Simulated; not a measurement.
Relaxation of the outer planes of the (010) surface of C49 TiSi2 in its 1x1 cell (cut with top plane Ti, bottom plane Ti), outermost plane spacing 0.60 Å in the ideal cut, with 1 Ti a cell over the bulk's ratio.

All values below come from PBE (plane waves to 420 eV, PAW).

Model: 10-atom slab, Si6Ti4, 9.6 Å thick at the start (thin: gaps and levels are the slab's own), 11x11x1 mesh, Fermi-Dirac 0.1 eV, dipole correction, all atoms relaxed; start symmetry kept, larger cells not searched; no spin, no spin-orbit, no U.

```csv
plane,atoms,bulk spacing to the next (Å),relaxed spacing (Å),change (%),rumpling (Å)
1,Ti,0.595,(withheld),(withheld),0.00
2,Si,1.605,1.780,10.9,0.00
```

### Question
What belongs in the gaps?

### Answer

- 1, relaxed spacing (Å): 0.147
- 1, change (%): -75.2
